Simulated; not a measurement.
# SrTe (rock salt type) under epitaxial strain on (001)

In-plane vectors held, the normal and the atoms relaxed at PBE; strains carry about 0.1 % of mesh error. Materials are held in the type named, stable or not.

Values marked by level come from PBE (plane waves to 420 eV, PAW); r2SCAN (plane waves to 500 eV, PAW); PBE with spin-orbit coupling (plane waves to 420 eV, PAW); HSE06 (plane waves to 420 eV, PAW); HSE06 with spin-orbit coupling (plane waves to 420 eV, PAW). Geometries and values that name no level are of the first. Values not marked SOC have no spin–orbit coupling. HSE06 ran on meshes of its own (5×5×3, 4×4×3); its edges and gaps are taken over the mesh and over extra points off it, mostly where PBE has its edges.

```json
[
 {"in-plane lattice of": "PbTe -3 %", "strain a1 (%)": "-5.17", "strain a2 (%)": "-5.17", "strain along the normal (%)": "+1.54", "PBE gap (eV)": "1.50", "HSE06 gap (eV)": "2.22", "HSE06+SOC gap (eV)": "1.90"},
 {"in-plane lattice of": "BaS", "strain a1 (%)": "-4.34", "strain a2 (%)": "-4.34", "strain along the normal (%)": "?", "PBE gap (eV)": "1.55", "HSE06 gap (eV)": "2.27", "HSE06+SOC gap (eV)": "–"},
 {"in-plane lattice of": "PbTe -1 %", "strain a1 (%)": "-3.22", "strain a2 (%)": "-3.22", "strain along the normal (%)": "+0.90", "PBE gap (eV)": "1.62", "HSE06 gap (eV)": "2.34", "HSE06+SOC gap (eV)": "2.03"},
 {"in-plane lattice of": "NaI", "strain a1 (%)": "-2.83", "strain a2 (%)": "-2.83", "strain along the normal (%)": "+0.80", "PBE gap (eV)": "1.64", "HSE06 gap (eV)": "2.36", "HSE06+SOC gap (eV)": "–"},
 {"in-plane lattice of": "PbTe", "strain a1 (%)": "-2.24", "strain a2 (%)": "-2.24", "strain along the normal (%)": "+0.62", "PBE gap (eV)": "1.67", "HSE06 gap (eV)": "2.39", "HSE06+SOC gap (eV)": "2.09"},
 {"in-plane lattice of": "SrTe +3 %", "strain a1 (%)": "+3.00", "strain a2 (%)": "+3.00", "strain along the normal (%)": "-0.91", "PBE gap (eV)": "1.88", "HSE06 gap (eV)": "2.61", "HSE06+SOC gap (eV)": "2.32"}
]
```

### Question
Some entries are withheld; supply them.

### Answer

- BaS, strain along the normal (%): +1.26
